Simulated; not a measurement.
## BN under a change: pressure 7.5 GPa

Take BN (space group P6_3/mmc, No. 194; a = 2.5121 Å, c = 8.4958 Å; layered, stacked along the Cartesian z axis) as the base.

The change: a hydrostatic pressure of 7.5 GPa.

Calculations: PBE/PAW, no spin-orbit coupling. k-mesh 15×15×4 (Γ-centred); smearing 0.05 eV (Fermi–Dirac).

The density increases by 0.73 g/cm³, from 1.78 g/cm³ to 2.51 g/cm³ and the lattice parameter a drops by 0.015 Å, from 2.512 Å to 2.497 Å. The c/a ratio falls by 0.945 to 2.437 and the shortest interatomic distance shrinks by 0.0088 Å (1.450 Å → 1.442 Å). The enthalpy H = E + PV relative to the base's energy amounts to +0.42 eV/atom and the band gap shrinks by 0.26 eV (4.36 eV → 4.10 eV). The gap character becomes indirect, K–Γ (14 % along) → M (base: indirect, H → Γ) and the smallest direct gap decreases by 0.23 eV, from 4.66 eV to 4.43 eV. The width of the top valence band goes up by 0.035 eV, from 3.50 eV to 3.53 eV.

Final structure:

```
CELL_PARAMETERS angstrom
      2.49696     0.00000     0.00000
     -1.24848     2.16243     0.00000
      0.00000     0.00000     6.08475
ATOMIC_POSITIONS crystal
  B  0.33333 0.66667 0.25000
  B  0.66667 0.33333 0.75000
  N  0.33333 0.66667 0.75000
  N  0.66667 0.33333 0.25000
```

From pressure 7.5 GPa on, the axis ratios lie over 15 % from the base's, so the cell there is far from its starting form. Load acts through the strain it causes; cell and atoms are relaxed under it. Whether these cells are dynamically stable was not tested. No other phases were tried under pressure. The base started in Pnma and relaxed to P6_3/mmc at this level. No dispersion term is included, though the crystal is made of layers, chains or molecules, so its spacings can come out too wide.
